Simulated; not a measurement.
Consider the following.

```yaml
crystal:
  lattice:
    - [3.16803, 0.00000, 0.00000]
    - [0.00000, 3.16803, 0.00000]
    - [1.58402, -1.58402, 2.30896]
  atoms:
    - { symbol: Ga, position: [0.00000, 0.00000, 0.00000] }
    - { symbol: N, position: [0.75000, 0.75000, 0.50000] }
```

No spin polarisation.

Computed with PBE (plane waves to 420 eV, PAW, scalar-relativistic without spin-orbit coupling). Settings: 12×12×12 k-points, 0.05 eV Fermi–Dirac smearing.

### Question
Estimate the pressure (mean of the normal stresses, compression positive).

### Answer
26.3 kbar.

### Question
Estimate the band gap.

### Answer
1.59 eV.

### Question
What valence-band top at Γ (three highest levels, from the VBM) does the calculation give?

### Answer
0.00, 0.00, -0.15 eV.

The cells carry an imposed strain or load. Whether these cells are dynamically stable was not tested. The cell was made from GaN in the zinc blende structure (space group F-43m, No. 216) by this change: biaxial strain −1.50 %, plane normal [001], relaxed out of plane. This is not the structure that GaN has at room temperature and ambient pressure.

The program is a first-principles code.
